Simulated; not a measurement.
TaC under a change: Mo on a C site

Start from a 24-atom supercell of TaC in the rock salt structure (space group Fm-3m, No. 225; a = 4.440 Å) at its relaxed geometry.

Now apply this change: one C atom is replaced by Mo, atoms relaxed at fixed cell, starting from a slightly rattled geometry.

Calculations: DFT with PBEsol, PAW potentials and a 420 eV plane-wave cutoff, no SOC. Settings: 6×5×6 k-points, 0.05 eV Fermi–Dirac smearing.

```json
[
 {"quantity": "pressure", "base": "-0.1 GPa", "changed": "22.2 GPa", "shift": "+22.3 GPa"},
 {"quantity": "largest displacement of a host atom from its site in the perfect cell", "base": "–", "changed": "0.48 Å", "shift": "–"},
 {"quantity": "shift of the substituted atom off its lattice site", "base": "–", "changed": "0.87 Å", "shift": "–"}
]
```

Cost of the whole job for the changed cell (relaxation, final SCF and bands): about 60 core-minutes (a rough figure).

The cell is small, so the values are those of an ordered compound at a high defect concentration; dilute-limit values will differ. All final runs are without spin polarisation. The defect cell is not spin-polarised.
